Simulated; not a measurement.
SrTe (Fm-3m): ε∞ = 6.395, static ε₀ = 11.39, effective LO energy 20.7 meV, hole mass 0.486 mₑ (band masses from the program with PBEsol with spin-orbit coupling, rigid bands, cell and atoms relaxed with PBEsol; dielectric constants and zone-centre modes from LDA run with an electronic-structure code on its own relaxed cell).

**Question.** Work out the Fröhlich coupling α = (1/ε∞ − 1/ε₀) √(m Ry/ħω_LO) and what it means for transport at 300 K.

**Answer.** 1/ε∞ − 1/ε₀ = 0.0686 and √(m × 13.606 eV/ħω) = 17.9, so α = 1.23; in weak coupling the polaron mass is about m(1 + α/6). By Feynman's variational polaron with Hellwarth and Biaggio's mobility, the polar-phonon-limited mobility is 54 cm²/(V·s) at 300 K (74 at 200 K, 45 at 400 K).

Model: isotropic Fröhlich coupling of one parabolic band to one effective longitudinal optical (LO) phonon, from the dielectric constants and phonon modes at the zone centre, chosen so that α equals the sum over the polar modes. Acoustic, nonpolar, intervalley and impurity scattering are left out, and they lower the mobility further; with several valleys or bands the averaged mass is a rough stand-in. Semilocal functionals tend to overestimate ε∞, which makes α low and the mobility high.

Computed structure with no diffraction record at hand here (it may be known, metastable or hypothetical): SrTe (Fm-3m).
